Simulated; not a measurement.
**TlBr: strain along the normal**

TlBr (CsCl type, Pm-3m, 29.992 Å³/atom at rest) under an equal strain ε in the (001) plane with the normal axis free, as in a coherent film. PBEsol in a plane-wave DFT program (PAW, default set), 420 eV, 9×9×9 Γ-centred mesh, Fermi-Dirac smearing 0.05 eV; ions are relaxed within the symmetry of each cell.

Here s stands for strain and y for normal strain.

| strain (%) | normal strain (%) |
|---|---|
| -1.50 | 1.34 |
| -1.00 | 0.88 |
| -0.50 | 0.43 |
| 0.00 | 0.00 |
| 0.50 | -0.44 |
| 1.00 | -0.85 |
| 1.50 | -1.24 |
| 3.00 | ? |

The 7 complete rows are fitted with a straight line, y against s. Means: s 0, y 0.017. About the means, the sum of products is -6.0350 and the sum of squares of s is 7.0000; the slope is their ratio. Least squares gives y = 0.017 - 0.8621·s. Residuals (row less fit): 0.030, 0.001, -0.018, -0.017, -0.026, -0.005, 0.036; standard error 0.026 (degrees of freedom: 5). The slope, -0.86 ± 0.01, is the elastic response of the normal axis, −2C12/C11 for this plane.

### Question
Estimate the missing y (s = 3.00); what did the run itself give?

### Answer
y = 0.017 - 0.8621 × 3.0 = -2.569%. The calculation gives -2.32%, 0.249% above the prediction (6.8 % of the range of y in the table). The row lies outside the fitted rows, so this is an extrapolation. From the scatter of the fitted rows alone, a prediction at this place has a standard error of 0.041%, so the miss is 6.1 times that.

One order more, fitted to all 13 runs of the series, follows each within 0.01, so the miss is the next term of a smooth law. The two-atom cell keeps its symmetry, so polar shifts of the ions and distortions that need a larger cell are left out. Rows are the converged runs of the series near zero and its far end; series whose fitted rows scatter by over a few per cent of the range, as at a crossing or softening among them, aren't shown in this form. Most that stay on the fit to the last digits aren't either.
